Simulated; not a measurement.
Data:

```
CELL_PARAMETERS angstrom
      4.16633     0.00000     0.00000
      0.00000     4.16633     0.00000
      0.00000     0.00000     2.66960
ATOMIC_POSITIONS crystal
  Si 0.00000 0.00000 0.00000
  Si 0.50000 0.50000 0.50000
  O  0.30539 0.30539 0.00000
  O  0.19461 0.80539 0.50000
  O  0.69461 0.69461 0.00000
  O  0.80539 0.19461 0.50000
```

The numbers are results of PBEsol, rigid bands (plane waves, PAW, scalar-relativistic), not measurements. Condition of this run: hydrostatic pressure 5 GPa (the target of the relaxation). Geometry: cell and atoms relaxed with PBEsol, then loaded as said.

Problem. What conductivity effective mass do dilute electrons have at 300 K?

Solution. 0.51 (x), 0.51 (y), 0.39 (z) mₑ.

Problem. What conductivity effective mass do dilute holes have at 300 K?

Solution. 1.10 (x), 1.10 (y), 1.77 (z) mₑ.

Problem. And the band gap?

Solution. 5.61 eV at this level; semilocal functionals usually fall short of the measured gap.

Rigid bands, one relaxation time for all states, no polarons. Spin-orbit coupling is left out; where it splits the top of the valence band it changes the hole mass and lowers the gap by about a third of the splitting.

SiO2 under load (space group P4_2/mnm) is not the form stable at room temperature and pressure; it is a metastable, high-pressure, high- or low-temperature or hypothetical form.
